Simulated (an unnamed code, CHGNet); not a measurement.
Na (bcc), {112} plane, cut in the gap of 1.71 Å, slip along 1/2<111>

One fault in a tilted periodic cell of 12 layers (20.576 Å high, held); atoms relax along the normal alone, which with the held height raises the peaks somewhat. Slip vector 3.637 Å long. Levels: PBE (unnamed code, plane waves, PAW) and the machine-learned potential CHGNet 0.3.0.

No spin-orbit coupling.

```json
[
 {"fraction of slip": "0.000", "CHGNet γ (mJ/m²)": "0", "PBE γ (mJ/m²)": "0"},
 {"fraction of slip": "0.083", "CHGNet γ (mJ/m²)": "2", "PBE γ (mJ/m²)": "4"},
 {"fraction of slip": "0.167", "CHGNet γ (mJ/m²)": "8.6", "PBE γ (mJ/m²)": "14"},
 {"fraction of slip": "0.250", "CHGNet γ (mJ/m²)": "16", "PBE γ (mJ/m²)": "28"},
 {"fraction of slip": "0.333", "CHGNet γ (mJ/m²)": "25", "PBE γ (mJ/m²)": "[?]"},
 {"fraction of slip": "0.417", "CHGNet γ (mJ/m²)": "33", "PBE γ (mJ/m²)": "[?]"},
 {"fraction of slip": "0.500", "CHGNet γ (mJ/m²)": "37", "PBE γ (mJ/m²)": "57"},
 {"fraction of slip": "0.583", "CHGNet γ (mJ/m²)": "34", "PBE γ (mJ/m²)": "[?]"},
 {"fraction of slip": "0.667", "CHGNet γ (mJ/m²)": "28", "PBE γ (mJ/m²)": "[?]"},
 {"fraction of slip": "0.750", "CHGNet γ (mJ/m²)": "18", "PBE γ (mJ/m²)": "31"},
 {"fraction of slip": "0.833", "CHGNet γ (mJ/m²)": "9.2", "PBE γ (mJ/m²)": "16"},
 {"fraction of slip": "0.917", "CHGNet γ (mJ/m²)": "2", "PBE γ (mJ/m²)": "4"}
]
```

Fill in the missing entries.


- 0.333, PBE γ (mJ/m²): 41
- 0.417, PBE γ (mJ/m²): 52
- 0.583, PBE γ (mJ/m²): 55
- 0.667, PBE γ (mJ/m²): 46

At the PBE peak CHGNet gives 65 % of the PBE energy.
